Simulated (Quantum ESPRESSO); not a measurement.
**Habitual settings against a tight run: Ta2Si (P1, 6 atoms in the cell)**

Self-consistent single point.

```xyz
6
Lattice="-3.0878 3.0878 2.5236 3.0878 -3.0878 2.5236 3.0878 3.0878 -2.5236" Properties=species:S:1:pos:R:3 pbc="T T T"
Ta     2.0637     1.0300     2.5062
Ta     1.0449     2.0746     0.0289
Ta    -1.0078     2.0632     2.5500
Ta     4.0856     0.9943    -0.0134
Si    -0.0107     0.0059     1.2485
Si    -0.0003     0.0074     3.7744
```

Computed with LDA (PW92), PseudoDojo standard norm-conserving (LDA) pseudopotentials (plane waves; Quantum ESPRESSO).

Base settings: ecutwfc = 60 Ry; occupations = smearing; smearing = marzari-vanderbilt; degauss = 0.0073499 Ry; potentials = {Ta: Ta.upf, Si: Si.upf}; K_POINTS = automatic 5 5 5 0 0 0; conv_thr = 1e-10 Ry.

Tight run (finer mesh or higher cutoff; not a proven limit): ecutwfc: 60 Ry → 84 Ry; conv_thr: 1e-10 Ry → 7.3e-11 Ry; K_POINTS: automatic 5 5 5 0 0 0 → automatic 7 7 7 0 0 0. It gave Fermi level (on the code's own zero) 17.06 eV; pressure -8.37 GPa; largest force (vector length) 0.678 eV/Å.

Quick runs, as changes from the base:
- A: the base itself
- B: ecutwfc: 60 Ry → 48 Ry; K_POINTS: automatic 5 5 5 0 0 0 → automatic 2 2 2 0 0 0; potentials: PseudoDojo standard norm-conserving (PBESOL) [PBEsol]
- C: degauss: 0.0073499 Ry → 0.019992 Ry; K_POINTS: automatic 5 5 5 0 0 0 → automatic 4 4 4 1 1 1
- D: ecutwfc: 60 Ry → 36 Ry; K_POINTS: automatic 5 5 5 0 0 0 → automatic 3 3 3 0 0 0

Energies are extrapolated to zero smearing width, which holds to low order in the width alone (under cold and Methfessel-Paxton smearing the free energy itself is taken).

Dashes: energy of B, another energy zero; time of B, D, under 30 s.

† marks runs with another functional, U, potentials or spin treatment: their distance from the tight run is not a convergence error alone.

The count of work is k-points × plane waves × bands × iterations; it is no time. Core times come from one kind of shared machine and are given to one figure; runs under 30 s give none.

The starting cell comes from a database of computed structures (which also holds hypothetical and non-ambient phases and stackings), without a prior relaxation at this level. Its atoms were displaced at random from the sites of space group no. 140. Spin polarisation is off. In the base run, with a pressure of about -8 GPa the cell is away from its equilibrium volume at this level.

```
run  energy less tight (meV/atom)  pressure less tight (GPa)  largest miss in a force vector (eV/Å)  count of work / tight  core time / tight (rough)
---  ----------------------------  -------------------------  -------------------------------------  ---------------------  -------------------------
A                            -2.6                      -0.01                                  0.038                   0.22                        0.2
B†                              –                       5.96                                  0.340                  0.017                          –
C                            -5.3                      -0.23                                  0.028                  0.097                       0.09
D                           209.6                     -10.49                                  0.541                  0.020                          –
```

Among the runs at the tight run's level, the energy misses run from 2.6 to 209.6 meV/atom.

Left out of this page: 2 runs of the series outside the window shown, repeating another row's setting, or not comparable.
